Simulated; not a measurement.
Si (Fd-3m), r2SCAN with spin-orbit coupling, rigid bands: Condition of this run: hydrostatic pressure -2 GPa (the target of the relaxation). band gap 0.79 eV, N_c = 2.94e19 cm⁻³ and N_v = 2.07e19 cm⁻³ at 300 K, conductivity masses of 0.283 mₑ (electrons) and 0.350 mₑ (holes). Take k_BT = 0.02585 eV.

Problem. What built-in voltage has an abrupt junction with N_A = 1e17 and N_D = 1e18 cm⁻³, all dopants ionised?

Solution. V_bi = E_g/e − (k_BT/e) ln(N_c N_v/(N_A N_D)) = 0.79 − 0.02585 × 8.71 = 0.56 V. It follows the computed gap one for one.

Problem. What thermal injection velocity √(2k_BT/πm) limits a ballistic channel?

Solution. 1.01e7 cm/s for electrons and 9.09e6 cm/s for holes, a ratio of √(m_h/m_e) = 1.11, for dilute carriers.

Problem. Find the intrinsic carrier density and the intrinsic Fermi level.

Solution. n_i = √(N_c N_v) exp(−E_g/2k_BT) = 2.47e19 × exp(−15.28) = 5.7e12 cm⁻³. The level lies (k_BT/2) ln(N_v/N_c) = -5 meV from mid-gap (positive towards the conduction band). Each 0.1 eV added to the gap lowers n_i by a factor of 6.9.

Rigid, parabolic bands with the computed gap; masses take one relaxation time for all states.
